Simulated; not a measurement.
Ge: shear stress against shear

Ge (diamond, Fd-3m, 23.909 Å³/atom and stress up to 0.01 GPa in the relaxed cell, cube axes along x, y and z) under an engineering shear γ in the xy plane. PBE in a plane-wave DFT program (PAW, default set), 420 eV, 14×14×14 Γ-centred mesh, Fermi-Dirac smearing 0.05 eV; ions are relaxed, or left where forces stay under 0.02 eV/Å, within the symmetry of each cell. Against the start cell, which lies near the measured one, the relaxed cell differs by 5.6 % in volume; the values below rest on it. Stress is positive for a compressed cell.

Here s stands for strain and y for shear stress.

```
strain (%)  shear stress (GPa)
----------  ------------------
0.00                      0.00
0.58                     -0.30
1.14                     -0.59
1.72                     -0.90
4.00                         ?
```

Question: Fit y against s with a straight line, and predict the withheld value at s = 4.00.

Answer: Means: s 0.86000, y -0.448. About the means, the sum of products is -0.85520 and the sum of squares of s is 1.6360; the slope is their ratio. Least squares gives y = 0.002 - 0.5227·s. Residuals (row less fit): -0.002, 0.001, 0.004, -0.003; standard error 0.004 (degrees of freedom: 2). The slope gives the elastic constant C44 = 52.3 ± 0.3 GPa (± standard error of the fit, which holds the terms cut off). At the withheld row, y = 0.002 - 0.5227 × 4.00 = -2.089 GPa. The calculation gives -2.11 GPa, 0.021 GPa below the prediction (1.0 % of the range of y in the table). The row lies outside the fitted rows, so this is an extrapolation. The scatter of the fitted rows lies at the last printed digit.

This level leaves no gap over 0.05 eV at strain 0.00, 0.58, 1.14, 1.72, 4.00 %. Rows are the converged runs of the series near zero and its far end, less any whose ions stayed unrelaxed beside relaxed ones; series whose fitted rows scatter by over a few per cent of the range, as at a crossing or softening among them, aren't shown in this form. Most that stay on the fit to the last digits aren't either.
